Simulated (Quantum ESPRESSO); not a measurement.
**Quick settings and what they miss: Mn₃Be (P6_3/mmc, 8 atoms in the cell)**

Self-consistent single point.

```yaml
crystal:
  lattice:
    - [4.75005, 0.00000, 0.00000]
    - [-2.37502, 4.11366, 0.00000]
    - [0.00000, 0.00000, 3.99908]
  atoms:
    - { symbol: Be, position: [0.66667, 0.33333, 0.25000] }
    - { symbol: Be, position: [0.33333, 0.66667, 0.75000] }
    - { symbol: Mn, position: [0.34435, 0.17217, 0.75000] }
    - { symbol: Mn, position: [0.65565, 0.82783, 0.25000] }
    - { symbol: Mn, position: [0.17217, 0.34435, 0.25000] }
    - { symbol: Mn, position: [0.82783, 0.65565, 0.75000] }
    - { symbol: Mn, position: [0.82783, 0.17217, 0.75000] }
    - { symbol: Mn, position: [0.17217, 0.82783, 0.25000] }
```

Method of the run: PBEsol, GBRV 1.5 ultrasoft (PBESOL) pseudopotentials (plane waves; Quantum ESPRESSO).

Base settings: ecutwfc = 50 Ry; ecutrho = 400 Ry; occupations = smearing; smearing = methfessel-paxton; degauss = 0.0073499 Ry; potentials = {Be: be_pbesol_v1.4.uspp.F.UPF, Mn: mn_pbesol_v1.5.uspp.F.UPF}; K_POINTS = automatic 6 6 6 0 0 0; conv_thr = 1e-11 Ry; mixing_beta = 0.7.

Tight run (finer mesh or higher cutoff; not a proven limit): ecutwfc: 50 Ry → 70 Ry; ecutrho: 400 Ry → 560 Ry; conv_thr: 1e-11 Ry → 7.3e-11 Ry; K_POINTS: automatic 6 6 6 0 0 0 → automatic 9 9 9 0 0 0. It gave Fermi level (on the code's own zero) 18.27 eV; pressure -2.81 GPa; largest force (vector length) 0.009 eV/Å.

Quick runs, as changes from the base:
- A: the base itself
- B: ecutwfc: 50 Ry → 25 Ry; ecutrho: 400 Ry → 200 Ry; smearing: methfessel-paxton → gaussian; degauss: 0.0073499 Ry → 0.0147 Ry; conv_thr: 1e-11 Ry → 7.3e-06 Ry; K_POINTS: automatic 6 6 6 0 0 0 → automatic 2 2 2 0 0 0
- C: ecutwfc: 50 Ry → 30 Ry; ecutrho: 400 Ry → 240 Ry; K_POINTS: automatic 6 6 6 0 0 0 → automatic 6 6 6 1 1 1
- D: ecutwfc: 50 Ry → 30 Ry; ecutrho: 400 Ry → 240 Ry; pseudopotentials: {Be: be_pbesol_v1.4.uspp.F.UPF, Mn: mn_pbesol_v1.5.uspp.F.UPF} → {Be: be_lda_v1.4.uspp.F.UPF, Mn: mn_lda_v1.5.uspp.F.UPF}; K_POINTS: automatic 6 6 6 0 0 0 → automatic 3 3 3 0 0 0 [LDA (PZ)]
- E: ecutwfc: 50 Ry → 40 Ry; ecutrho: 400 Ry → 320 Ry; smearing: methfessel-paxton → gaussian; degauss: 0.0073499 Ry → 0.0147 Ry; conv_thr: 1e-11 Ry → 7.3e-05 Ry; K_POINTS: automatic 6 6 6 0 0 0 → automatic 2 2 2 0 0 0
- F: ecutwfc: 50 Ry → 25 Ry; ecutrho: 400 Ry → 200 Ry; conv_thr: 1e-11 Ry → 7.3e-05 Ry; K_POINTS: automatic 6 6 6 0 0 0 → automatic 8 8 8 0 0 0

Energies are extrapolated to zero smearing width, which holds to low order in the width alone (under cold and Methfessel-Paxton smearing the free energy itself is taken).

Dashes: pressure of B, E, F, not trusted under this conv_thr with d or f elements; time of B, D, E, under 30 s; energy of D, another energy zero.

† marks runs with another functional, U, potentials or spin treatment: their distance from the tight run is not a convergence error alone.

The count of work is k-points × plane waves × bands × iterations; it is no time. Core times come from one kind of shared machine and are given to one figure; runs under 30 s give none.

The starting cell comes from a database of computed structures (which also holds hypothetical and non-ambient phases and stackings), without a prior relaxation at this level. Its lattice was rescaled by a random factor within 2.5 % of one. Spin polarisation is off.

| run | energy less tight (meV/atom) | pressure less tight (GPa) | largest miss in a force vector (eV/Å) | count of work / tight | core time / tight (rough) |
|---|---|---|---|---|---|
| A | 5.7 | 0.04 | 0.019 | 0.30 | 0.3 |
| B | 2048.9 | – | 0.104 | 0.010 | – |
| C | 268.4 | -39.64 | 0.027 | 0.18 | 0.2 |
| D† | – | -45.52 | 0.057 | 0.032 | – |
| E | 56.3 | – | 0.839 | 0.018 | – |
| F | 2005.5 | – | 0.838 | 0.090 | 0.1 |

Among the runs at the tight run's level, the energy misses run from 5.7 to 2048.9 meV/atom.
